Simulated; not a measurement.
Consider RhN in the NiAs type structure (space group P6_3/mmc, No. 194).

Space group P6₃/mmc (No. 194); a = b = 3.037 Å, c = 5.123 Å, α = β = 90.00°, γ = 120.00°

```
atom  site  symmetry       x       y       z
----  ----  --------  ------  ------  ------
Rh      2a      -3m.  0.0000  0.0000  0.0000
N       2c      -6m2  0.3333  0.6667  0.2500
```

Calculations: PBE (PAW, no SOC).

For the base:

- Lattice parameter a = 5.738 bohr
- C/a ratio = 1.687
- Band gap = zero

Perturbation: full substitution N → Cl; the structure is relaxed again.

Q: Estimate the effect on the lattice parameter a.

A: The lattice parameter a goes up by 1.431 bohr to 7.169 bohr.

Q: What happens to the c/a ratio?

A: The c/a ratio decreases by 0.230 (1.687 → 1.457).

Q: Estimate the effect on the band gap.

A: The band gap stays zero.

Swap products start from the parent's structure and symmetry; they can be hypothetical, and stability was not tested. The seeded moments were lost for N → Cl. No Hubbard U is applied, and both final results are without spin polarisation. RhN in this structure type is a model phase that may not exist. RhCl changed shape markedly on relaxing but kept the parent's space group and atomic sites.
